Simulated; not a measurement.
Model: wurtzite AlN(10-10), 3x2 cell, 3 double layers, lowest double layer fixed; cell 9.3 x 10.0 Å; about 6 Å thick over the host's atoms, 24 atoms held. The numbers are results of PBE-D3(BJ) (plane waves to 420 eV, PAW), not measurements. k mesh 1 x 1 x 1. The slab states were run without spin polarisation. No spin-orbit coupling. Results hold for this slab, coverage and mesh. Energies are static: no zero-point or thermal part. Each state was relaxed from one prepared geometry.

One H2Se a cell is brought to wurtzite AlN(10-10). Relaxed result near the molecule:

| atom | x (Å) | y (Å) | z (Å) |
|---|---|---|---|
| N(24) | 3.116 | 1.858 | 7.224 |
| Al(26) | 4.669 | 2.450 | 6.417 |
| N(27) | 4.664 | 4.343 | 6.342 |
| Al(37) | 3.129 | 5.047 | 7.150 |
| N(48) | 6.209 | 1.873 | 7.242 |
| Se(a0) | 3.249 | 3.721 | 9.423 |
| H(a1) | 3.799 | 4.833 | 10.272 |
| H(a2) | 4.608 | 3.179 | 9.168 |

**Question.** What is the adsorption energy against the free H2Se and the slab before, and how much of it is dispersion?

**Answer.** -1.12 eV (negative: bound); the D3 term gives -0.38 eV of it. Bonds to the surface: Al(37)-Se(a0) 2.63 Å.
